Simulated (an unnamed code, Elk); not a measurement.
An Elk input for a self-consistent single point of MgTi2 (P-62m, 6 atoms in the cell) (DFT, PBEsol, all-electron FP-LAPW, Elk's shipped species files, default APW+lo basis):

```
tasks
  0

xctype
  22

rgkmax
  7.0

stype
  0

swidth
  0.00183747

avec
    9.7205428632    0.0000001049    0.0000000000
   -4.8602715224    8.4182370057    0.0000000000
    0.0000000000    0.0000000000    9.2441433592

sppath
  './'

atoms
  2   : nspecies
  'Mg.in'   : spfname
  2   : natoms; atposl, bfcmt below
  0.6666666667  0.3333333333  0.0000000000    0.0 0.0 0.0
  0.3333333333  0.6666666667  0.0000000000    0.0 0.0 0.0
  'Ti.in'   : spfname
  4   : natoms; atposl, bfcmt below
  0.0000000000  0.3161296667  0.5000000000    0.0 0.0 0.0
  0.3161303333  0.0000000000  0.5000000000    0.0 0.0 0.0
  0.6838703333  0.6838696667  0.5000000000    0.0 0.0 0.0
  0.0000000000  0.0000000000  0.0000000000    0.0 0.0 0.0

ngridk
  6 6 6
```

### Question
Give the unnamed-code input for the same structure, mesh, smearing and functional.

### Answer
One input that does it (others would too):

Unnamed-code input:
```yaml
crystal:
  lattice:
    - [5.143890, 0.000000, 0.000000]
    - [-2.571945, 4.454739, 0.000000]
    - [0.000000, 0.000000, 4.891790]
  atoms:
    - { symbol: Mg, position: [0.666667, 0.333333, 0.000000] }
    - { symbol: Mg, position: [0.333333, 0.666667, 0.000000] }
    - { symbol: Ti, position: [0.000000, 0.316130, 0.500000] }
    - { symbol: Ti, position: [0.316130, 0.000000, 0.500000] }
    - { symbol: Ti, position: [0.683870, 0.683870, 0.500000] }
    - { symbol: Ti, position: [0.000000, 0.000000, 0.000000] }
basis:
  ecutwfc: 420.0
kpoints:
  mp_grid: { grid: [6, 6, 6] }
hamiltonian:
  xc: pbesol
  pseudopotentials: { paw: { folder: ./paw }, kind: paw }
scf:
  occupations: { method: gaussian, width: 0.05 }
output:
  forces: true
  eigenvalues: true
  stress: true
```

Basis settings and potentials, where a program has them, do not carry over. This input uses DFT, PBEsol, plane waves, PAW files made with PBE.

The starting cell comes from a database of computed structures (which also holds hypothetical and non-ambient phases and stackings), without a prior relaxation at this level.
